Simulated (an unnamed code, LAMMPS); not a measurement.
# Σ57 (445) [1-10] symmetric tilt, annealed from start 2, in Si (diamond structure)

Cell 29.20 × 15.47 × 26.35 Å, Si576, 576 atoms. Prepared with modified Tersoff potential of Kumagai et al. (Si.tersoff.mod) (LAMMPS): 40 ps at 1250 K, cooling over 40 ps and minimisation with the cell free along the normal, at the potential's lattice parameter; then scaled to the PBE one. 

That structure was relaxed on with the unnamed code with PBE, support functions at accuracy medium on the grid of 420 eV. Basis: localised support functions (accuracy medium) on a full density matrix. k-points: zone centre alone; occupations: Fermi-Dirac, 0.020 eV; spin polarisation not allowed. No spin-orbit coupling.

Geometry partly relaxed: the largest remaining force component is 0.125 eV/Å.

**Question.** What does DFT change in the classical structure?

**Answer.** The energy falls by 9.5 meV an atom over 14 steps; atoms move by 0.135 Å root mean square, 0.78 Å at most.
```tsv
quantity	classical minimum	after DFT steps
4-fold atoms (%)	96.5	99.7
5-fold atoms (%)	3.5	0.3
spread of bond angles (°)	7.8	5.8
energy over the crystal(s), each by its own level (eV/atom)	0.073	0.066
```
